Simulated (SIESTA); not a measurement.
**SIESTA run on Ni3Fe (Pm-3m, 4 atoms in the cell): self-consistent single point**

Level of theory: SIESTA with GGA PBE, numerical atomic orbitals TZP, PseudoDojo PBE standard norm-conserving potentials (rewritten from UPF to PSML).

Input:

```
# files in the folder: Fe.psml Ni.psml (PseudoDojo PBE standard)
SystemName  Ni3Fe
SystemLabel siesta

NumberOfAtoms                4
NumberOfSpecies              2
%block ChemicalSpeciesLabel
  1 26 Fe
  2 28 Ni
%endblock ChemicalSpeciesLabel
LatticeConstant              1.0 Ang
%block LatticeVectors
     3.550000000    0.000000000    0.000000000
     0.000000000    3.550000000    0.000000000
     0.000000000    0.000000000    3.550000000
%endblock LatticeVectors
AtomicCoordinatesFormat      Bohr
%block AtomicCoordinatesAndAtomicSpecies
     0.000000000    0.000000000    0.000000000  1
     0.000000000    3.354263871    3.354263871  2
     3.354263871    0.000000000    3.354263871  2
     3.354263871    3.354263871    0.000000000  2
%endblock AtomicCoordinatesAndAtomicSpecies

XC.functional                GGA
XC.authors                   PBE
PAO.BasisSize                TZP
PAO.EnergyShift              0.01 Ry
MeshCutoff                   400 Ry
%block kgrid.MonkhorstPack
    8   0   0  0.0
    0   8   0  0.0
    0   0   8  0.0
%endblock kgrid.MonkhorstPack
OccupationFunction           FD
ElectronicTemperature        0.1 eV
Spin                         polarized
%block DM.InitSpin
  1 +3.00
  2 +0.50
  3 +0.50
  4 +0.50
%endblock DM.InitSpin

MaxSCFIterations             150
SCF.Mixer.Method             Pulay
SCF.Mixer.Weight             0.1
SCF.Mixer.History            8
SCF.DM.Tolerance             1.0E-05
Diag.ParallelOverK           true
WriteForces                  true
Charge.Mulliken              end
```

The program printed (abridged):

```
reinit: Reading from file input.fdf

reinit: System Name: Ni3Fe
reinit: System Label: siesta

NOTE on units for spin output:
{S} is the spin magnetic moment, in units of the Bohr magneton,
assuming a g-factor for the electron spin of exactly 2.
The spin magnetic moment is then numerically equal to the charge inbalance,
in units of electrons, between the spin-up and -down channels.

coor:   Atomic-coordinates input format  =     Cartesian coordinates
coor:                                            (in Bohr units)

siesta: Atomic coordinates (Bohr) and species
siesta:      0.00000   0.00000   0.00000  1        1
siesta:      0.00000   3.35426   3.35426  2        2
siesta:      3.35426   0.00000   3.35426  2        3
siesta:      3.35426   3.35426   0.00000  2        4

siesta: System type = bulk

initatomlists: Number of atoms, orbitals, and projectors:      4   100    72

siesta: ******************** Simulation parameters ****************************
redata: Spin configuration                          = collinear
redata: Time-Reversal Symmetry                      = T
redata: Number of Atomic Species                    =        2
redata: Mesh Cutoff                                 =   400.0000 Ry
redata: Net charge of the system                    =     0.0000 |e|
redata: Min. number of SCF Iter                     =        0
redata: Max. number of SCF Iter                     =      150
redata: SCF convergence failure will abort job
redata: SCF mix quantity                            = Hamiltonian
redata: Mix DM or H after convergence               =   F
redata: Recompute H after scf cycle                 =   F
redata: Mix DM in first SCF step                    =   T
redata: No kicks to SCF
redata: DM Mixing Weight for Kicks                  =     0.5000
redata: Require Harris convergence for SCF          =   F
redata: Harris energy tolerance for SCF             =     0.000100 eV
   [... lines left out ...]
diag: Used triangular part                          = Lower
diag: Absolute tolerance                            =  0.100E-15
diag: Orthogonalization factor                      =  0.100E-05
diag: Memory factor                                 =  1.0000

superc: Internal auxiliary supercell:     5 x     5 x     5  =     125
superc: Number of atoms, orbitals, and projectors:    500  12500   9000

                        Single-point calculation

superc: Internal auxiliary supercell:     5 x     5 x     5  =     125
superc: Number of atoms, orbitals, and projectors:    500  12500   9000

outcell: Unit cell vectors (Ang):
        3.550000    0.000000    0.000000
        0.000000    3.550000    0.000000
        0.000000    0.000000    3.550000

outcell: Cell vector modules (Ang)   :    3.550000    3.550000    3.550000
outcell: Cell angles (23,13,12) (deg):     90.0000     90.0000     90.0000
outcell: Cell volume (Ang**3)        :     44.7389
new_DM -- step:     1
Initializing Density Matrix...

Attempting to read DM from file... Failed...
DM filled with atomic data (user-defined):

InitMesh: MESH = 48 x 48 x 48 = 110592
InitMesh: Mesh cutoff (required, used) =   400.000   505.275 Ry

stepf: Fermi-Dirac step function
        iscf     Eharris(eV)        E_KS(eV)     FreeEng(eV)     dDmax    Ef(eV) dHmax(eV)
   scf:    1   -17055.633106   -17087.945750   -17088.084084  2.084266 -1.120216 15.582490
     spin moment: {S} , |S| = {        0.0        0.0    4.87347 }     4.87347
   scf:    2   -17101.411698   -17096.943081   -17097.048535  0.298561 -2.042323 13.349580
     spin moment: {S} , |S| = {        0.0        0.0    4.79501 }     4.79501
   scf:    3   -17103.611931   -17101.298458   -17101.418792  0.210669 -2.654296  6.523616
     spin moment: {S} , |S| = {        0.0        0.0    4.83801 }     4.83801
   scf:    4   -17104.567619   -17103.908619   -17104.022319  0.285905 -3.678366  0.189790
     spin moment: {S} , |S| = {        0.0        0.0    4.71086 }     4.71086
   scf:    5   -17103.910204   -17103.915536   -17104.029357  0.016352 -3.615929  0.549556
     spin moment: {S} , |S| = {        0.0        0.0    4.76134 }     4.76134
   scf:    6   -17103.970435   -17103.944134   -17104.052292  0.028048 -3.618701  0.122593
   [... lines left out ...]
   scf:   12   -17103.952594   -17103.952473   -17104.056253  0.000282 -3.613291  0.012352
     spin moment: {S} , |S| = {        0.0        0.0    4.93483 }     4.93483
   scf:   13   -17103.952557   -17103.952517   -17104.056257  0.000130 -3.613303  0.000476
     spin moment: {S} , |S| = {        0.0        0.0    4.93487 }     4.93487
   scf:   14   -17103.952469   -17103.952494   -17104.056256  0.000128 -3.613469  0.005415
     spin moment: {S} , |S| = {        0.0        0.0    4.93496 }     4.93496
   scf:   15   -17103.952527   -17103.952511   -17104.056257  0.000058 -3.613486  0.000201
     spin moment: {S} , |S| = {        0.0        0.0    4.93494 }     4.93494
   scf:   16   -17103.952500   -17103.952506   -17104.056257  0.000016 -3.613527  0.000141
     spin moment: {S} , |S| = {        0.0        0.0    4.93484 }     4.93484
   scf:   17   -17103.952507   -17103.952506   -17104.056257  0.000003 -3.613531  0.000119
     spin moment: {S} , |S| = {        0.0        0.0    4.93485 }     4.93485
SCF Convergence by DM+H criterion
max |DM_out - DM_in|         :     0.0000029826
max |H_out - H_in|      (eV) :     0.0001188495
SCF cycle converged after 17 iterations

Using DM_out to compute the final energy and forces

siesta: E_KS(eV) =           -17103.9525

siesta: E_KS - E_eggbox =    -17103.9525

siesta: Atomic forces (eV/Ang):
     1   -0.000000   -0.000000   -0.000000
     2   -0.000000   -0.000000   -0.000000
     3   -0.000000   -0.000000   -0.000000
     4   -0.000000   -0.000000   -0.000000
   Tot   -0.000000   -0.000000   -0.000001
   Max    0.000000
   Res    0.000000    sqrt( Sum f_i^2 / 3N )
   Max    0.000000    constrained

Stress tensor Voigt[x,y,z,yz,xz,xy] (kbar):       37.79       37.79       37.79        0.00        0.00        0.00
(Free)E + p*V (eV/cell)   -17105.1115
Target enthalpy (eV/cell)   -17104.0563

siesta: Program's energy decomposition (eV):
siesta: Ebs     =     -2613.292638
siesta: Eions   =     22285.638303
siesta: Ena     =      1627.647196
siesta: Ekin    =      8032.757065
siesta: Enl     =     -2363.727233
siesta: Eso     =         0.000000
siesta: Edftu   =         0.000000
siesta: DEna    =       116.787257
siesta: DUscf   =         2.642607
siesta: DUext   =         0.000000
siesta: Ex      =     -2118.090794
siesta: Ec      =      -116.330302
siesta: Exc     =     -2234.421096
siesta: Eharris =    -17103.952507
siesta: Etot    =    -17103.952506
siesta: FreeEng =    -17104.056257

siesta: Stress tensor (static) (eV/Ang**3):
siesta:     0.023586    0.000000   -0.000000
siesta:     0.000000    0.023586   -0.000000
siesta:     0.000000    0.000000    0.023586

siesta: Cell volume =         44.738875 Ang**3

siesta: Pressure (static):
siesta:                Solid            Molecule  Units
siesta:          -0.00025688         -0.00025688  Ry/Bohr**3
siesta:          -0.02358602         -0.02358601  eV/Ang**3
siesta:         -37.78896526        -37.78895266  kBar

mulliken: Atomic and Orbital Populations:

mulliken: Spin UP

Species: Fe
Atom  Qatom  Qorb
               3s      4s      4s      4s      3py     3pz     3px     4py
   [... lines left out ...]

mulliken: Spin DOWN

   [... lines left out ...]

             -0.009

Species: Ni
Atom  Qatom  Qorb
               3s      4s      4s      4s      3py     3pz     3px     4py
               4pz     4px     3dxy    3dyz    3dz2    3dxz    3dx2-y2 3dxy
               3dyz    3dz2    3dxz    3dx2-y2 3dxy    3dyz    3dz2    3dxz
               3dx2-y2
   2  8.690   0.983   0.400  -0.532   0.501   1.005   1.005   1.005   0.169
              0.169   0.167   0.742   0.858   0.840   0.742   0.885  -0.083

             -0.098  -0.073  -0.083  -0.073   0.048   0.036   0.015   0.048

              0.014
   3  8.690   0.983   0.400  -0.532   0.501   1.005   1.005   1.005   0.167
              0.169   0.169   0.742   0.742   0.840   0.858   0.885  -0.083

             -0.083  -0.073  -0.098  -0.073   0.048   0.048   0.015   0.036

              0.014
   4  8.690   0.983   0.400  -0.532   0.501   1.005   1.005   1.005   0.169
              0.167   0.169   0.858   0.742   0.908   0.742   0.818  -0.098

             -0.083  -0.073  -0.083  -0.073   0.036   0.048   0.013   0.048

              0.016

mulliken: Qtot =       32.533

Mulliken Atomic Populations:
Atom #   charge [q] valence [e]      Sz [e]  Species
     1    -0.073187   16.073187    3.150228  Fe
     2     0.024396   17.975604    0.594875  Ni
     3     0.024396   17.975604    0.594875  Ni
     4     0.024396   17.975604    0.594875  Ni
 Total    -0.000000                4.934852
```

The run converged in 17 iterations.

The starting cell has typed, rounded lattice constants, without a prior relaxation at this level. The magnetic order is the one reached from the typed start; others were not searched systematically. Values carry the incompleteness of an atom-centred basis. With a pressure of about -4 GPa the cell is away from its equilibrium volume at this level.

Cost on one core of a shared machine: roughly 3 min.
